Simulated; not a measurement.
Take Li in the bcc (W type) structure (space group Im-3m, No. 229; a = 3.4348 Å; relaxed with 0.1 eV smearing) as the base. Axes: x, y, z lie along the cube axes.

Computed with DFT with PBE, PAW potentials and a 420 eV plane-wave cutoff, scalar-relativistic without spin-orbit coupling, earlier PAW set.

Strains are applied to the cell and any free atomic positions relax; under biaxial strain the out-of-plane vector relaxes too.

One change was made to it. Results:

| quantity | base | after |
|---|---|---|
| energy relative to the base (free energy F) | 0 meV/atom | +22 meV/atom |
| pressure | 0.0 GPa | -1.7 GPa |

Task: Which change produced these results?
(A) isotropic strain +5.60 %
(B) biaxial strain +0.76 %, plane normal [001], relaxed out of plane
(C) uniaxial strain ε_yy = −5.68 %
(D) uniaxial strain ε_yy = −1.11 %
(E) biaxial strain −2.19 %, plane normal [001], relaxed out of plane

Result: A, isotropic strain +5.60 %. For comparison, the energy relative to the base in the other runs: uniaxial strain ε_yy = −1.11 % gives +0.1 meV/atom; biaxial strain −2.19 %, plane normal [001], relaxed out of plane gives +0.1 meV/atom; uniaxial strain ε_yy = −5.68 % gives +3.4 meV/atom; biaxial strain +0.76 %, plane normal [001], relaxed out of plane gives 0.0 meV/atom.

Stability against distortions was not tested.
